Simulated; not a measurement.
Spinel ZnAl₂O₄, treated with r²SCAN (PAW).

Numerical settings: plane-wave cutoff 560 eV, 8×8×8 k mesh, Fermi–Dirac smearing 0.01 eV, scalar-relativistic PAW data made under PBE.

The cell is scaled about its equilibrium volume:

Shape and atoms are relaxed at each volume.

```
V (Å³/atom)  P (GPa)  direct gap at Γ (eV)
-----------  -------  --------------------
9.039           9.42                 5.087
9.227           4.46                 4.926
9.415          -0.02                 4.770
9.604          -4.06                 4.618
9.792          -7.70                 4.470
```

A straight line through the gaps at Γ against ln V gives a volume deformation potential dE_g(Γ)/d ln V of -7.7 eV: the gap at Γ widens under compression.
